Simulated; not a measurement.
Model: beta-cristobalite SiO2(100) with geminal silanols, 2x2 cell, lowest Si atoms H-capped and held; cell 10.3 x 10.3 Å; in-plane lattice constant set by hand; about 5 Å thick over its heavy atoms, 20 atoms held. Calculation: PBE-D3(BJ) (plane waves to 420 eV, PAW). Sampling: 1x1x1 k points. The slab states were run without spin polarisation. Slab thickness, cell and mesh are as stated and are not converged limits. No zero-point or entropy terms are included. Relaxed states are local minima reached from one prepared geometry each.

One AlCl3 a cell is brought to beta-cristobalite SiO2(100) with geminal silanols. Relaxed result near the molecule:

```
atom    x (Å)   y (Å)  z (Å)
------  -----  ------  -----
O(36)   1.551  10.331  6.542
H(37)   1.567   9.565  7.151
H(41)   1.453   4.546  7.319
H(47)   6.481   9.680  7.350
O(48)   6.490   5.175  6.774
H(49)   6.517   5.783  7.545
O(50)   3.903   5.964  6.612
H(51)   2.981   5.544  6.392
Al(a0)  3.767   6.610  8.369
Cl(a1)  2.071   7.896  8.481
Cl(a2)  5.665   7.596  8.646
Cl(a3)  3.482   4.846  9.501
```

Problem. What is the adsorption energy against the free AlCl3 and the slab before, and how much of it is dispersion?

Solution. -1.81 eV (negative: bound); the D3 term gives -0.48 eV of it. Bonds to the surface: O(50)-Al(a0) 1.88 Å.

Here AlCl3 is the monomer. The cristobalite slab is an idealised model of a hydroxylated silica surface, not a relaxed bulk phase.
